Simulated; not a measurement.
Consider AgCl in the rock salt structure (space group Fm-3m, No. 225).

```xyz
2
Lattice="0.0000 2.8057 2.8057 2.8057 0.0000 2.8057 2.8057 2.8057 0.0000" Properties=species:S:1:pos:R:3 pbc="T T T"
Ag     0.0000     0.0000     0.0000
Cl     2.8057     2.8057     2.8057
```

Cartesian axes are those of the cell as printed.

Level of theory: DFT with PBE, PAW potentials and a 420 eV plane-wave cutoff, no spin-orbit coupling.

Before the change:

| Quantity | Result |
|---|---|
| Shortest interatomic distance | 2.806 Å |
| Pressure | 0.00 GPa |

Perturbation: tensile biaxial strain of 1.00 % in the plane normal to [001], as in epitaxy on a mismatched substrate; the out-of-plane cell vector and the atoms relax.

Q: How does this affect the shortest interatomic distance?

A: The shortest interatomic distance shrinks by 0.038 Å, from 2.806 Å to 2.768 Å.

Q: What happens to the pressure?

A: The pressure (mean of the normal stresses, compression positive) goes from zero to -0.22 GPa.

Q: How does this affect the ratio −ε⊥/ε∥?

A: The ratio −ε⊥/ε∥ amounts to 1.34.

Stability against distortions was not tested.
